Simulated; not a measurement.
Data:

Host crystal: monoclinic HfO2, with a band gap (PBE, scalar-relativistic without spin-orbit coupling).

End structure of W on the 1x1 (100) surface of monoclinic HfO2 (cut with top plane 2 O), one in a 1x1 cell, started at the site 'top O':

```yaml
crystal:
  lattice:
    - [5.21201, 0.00000, 0.00000]
    - [0.00000, 5.35246, 0.00000]
    - [0.00000, 0.00000, 28.50000]
  atoms:
    - { symbol: O, position: [0.18629, 0.86339, 0.33630] }
    - { symbol: O, position: [0.31371, 0.36339, 0.33630] }
    - { symbol: Hf, position: [0.07292, 0.16028, 0.37287] }
    - { symbol: Hf, position: [0.42708, 0.66028, 0.37287] }
    - { symbol: O, position: [0.73895, 0.90072, 0.39944] }
    - { symbol: O, position: [0.76105, 0.40072, 0.39944] }
    - { symbol: O, position: [0.24321, 0.43921, 0.42373] }
    - { symbol: O, position: [0.25679, 0.93921, 0.42373] }
    - { symbol: Hf, position: [0.55357, 0.17504, 0.45058] }
    - { symbol: Hf, position: [0.94643, 0.67504, 0.45058] }
    - { symbol: O, position: [0.66702, 0.50181, 0.48738] }
    - { symbol: O, position: [0.83298, 0.00181, 0.48738] }
    - { symbol: O, position: [0.16724, 0.67153, 0.51233] }
    - { symbol: O, position: [0.33659, 0.17280, 0.51264] }
    - { symbol: Hf, position: [0.04449, 0.00103, 0.54885] }
    - { symbol: Hf, position: [0.45494, 0.49848, 0.54968] }
    - { symbol: O, position: [0.74637, 0.74609, 0.58062] }
    - { symbol: O, position: [0.75706, 0.23884, 0.58035] }
    - { symbol: O, position: [0.24369, 0.26393, 0.59892] }
    - { symbol: O, position: [0.24978, 0.77203, 0.59805] }
    - { symbol: Hf, position: [0.54757, 0.00220, 0.62617] }
    - { symbol: Hf, position: [0.97131, 0.51254, 0.63563] }
    - { symbol: O, position: [0.69222, 0.28600, 0.66999] }
    - { symbol: O, position: [0.72715, 0.76277, 0.67218] }
    - { symbol: W, position: [0.43839, 0.52285, 0.69702] }
```

Model: 25-atom slab, 9.3 Å thick at the start under the adsorbate (thin: gaps and levels are the slab's own), 4x4x1 mesh, Fermi-Dirac 0.01 eV, dipole correction, 12 atoms held, the rest relaxed; no symmetry held; spin-polarised, ending with about 4.0 μB a cell; orders that need a larger cell were not tried, no spin-orbit, no U, no dispersion correction. At the end W is bonded to 2 O, at 1.99 and 2.10 Å; the nearest Hf is 3.00 Å away. In PBE it is, or lies within 0.03 eV of, the lowest of the starts that converged.

A negative adsorption energy means that the adsorbate is more stable on the surface than in its reference.

Q: Predict the adsorption energy against an atom of bcc W from PBE.

A: 5.71 eV

Q: What is the computed gap of the slab on its k-mesh (PBE)?

A: 0.13 eV

Q: Give the change of the step from the bottom to the top vacuum level, against the clean slab at the level PBE.

A: -0.27 eV

Q: Give the highest filled level below the top vacuum level at the level PBE.

A: 4.13 eV
